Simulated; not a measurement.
Consider HfC in the rock salt structure (space group Fm-3m, No. 225; a = 4.607 Å; relaxed with 0.1 eV smearing). Axes: x, y, z lie along the cube axes.

The values are results of PBEsol, PAW, 420 eV (no SOC), not measurements.

Before the change:

* **Shortest interatomic distance**: 2.304 Å

Perturbation: biaxial strain −3.00 %, plane normal [001], relaxed out of plane (Cartesian); in-plane vectors clamped, the third vector and the atoms free.

Problem. Estimate the effect on the ratio −ε⊥/ε∥.

Solution. The ratio −ε⊥/ε∥ comes out as 0.40.

No phonon test of stability was made. All final runs are without spin polarisation.
